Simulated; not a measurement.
The starting structures come from a database of crystals and need not be the phases stable at ambient conditions.

Where the default PAW files enter, the runs use the earlier of the program's two default sets.

**Evanescent states of Te₂Mo (P-6m2, not sure to be the ambient phase, 3 atoms a cell, 27.0 Å³ an atom, 2 GPa at this level) along the normal of (100)**

All values below come from r2SCAN (plane waves, PAW).

The gap is the functional's own, uncorrected, and κ follows it; spin-orbit coupling is left out. Mid-gap means the computed energy nearest the middle.

Energies count from the highest valence level on a 10×4×10 k-mesh, and the true band top lies slightly higher; κ is the least over a 10×4 mesh across the current.

```tsv
E (eV)	κ (1/Å)	where
0.10	0.078	off Γ
0.17	0.120	off Γ
0.24	0.145	off Γ
0.32	0.163	off Γ
0.39	0.175	off Γ
0.46	0.184	off Γ
0.53	0.190	off Γ
0.59	0.194	off Γ
0.67	0.186	off Γ
0.73	0.172	off Γ
0.81	0.156	off Γ
0.88	0.136	off Γ
0.94	0.110	off Γ
1.01	0.069	off Γ
```

### Question
Counting only the slowest decay on the mesh and no prefactor, how thick must the barrier be to attenuate the transmission by 10^8 when the electrodes' Fermi level lies at 0.94 eV, and what attenuation does that film give at 1.01 eV?

### Answer
d = 8 ln 10 / (2 × 0.110) = 83.7 Å. At 1.01 eV it gives 8 × 0.069/0.110 = 5.0 decades.
